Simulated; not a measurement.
AlB2-type TiB2 was calculated with PBE (plane waves, PAW).

Numerical settings: plane-wave cutoff 520 eV, 24×24×20 k mesh (along the axes of the cell as run), Fermi–Dirac smearing of width 0.054 eV, no spin polarisation, scalar-relativistic PAW data made under PBE.

Computed at the level's own relaxed cell.

Hill averages of the elastic tensor: K = 252.8 GPa, G = 257.3 GPa. Volume 8.556 Å³/atom, mean atomic mass 23.163 u.

**Question.** Work out the density, the sound velocities of a polycrystal and the elastic Debye temperature, and Pugh's ratio at this level.

**Answer.** ρ = 1.66054 × 23.163/8.556 = 4.495 g/cm³. v_l = √[(K + 4G/3)/ρ] = 11.514 km/s and v_t = √(G/ρ) = 7.566 km/s. The mean follows from 3/v_m³ = 1/v_l³ + 2/v_t³: v_m = 8.286 km/s. Θ_D = (ħ/k_B) v_m (6π²/V)^(1/3) = 76.38 K Å s/km × 8.286 × 1.9057 Å⁻¹ = 1206 K, counting all atoms of the cell. K/G = 0.98, to be set beside Pugh's rough bound of 1.75 between brittle and ductile metals.
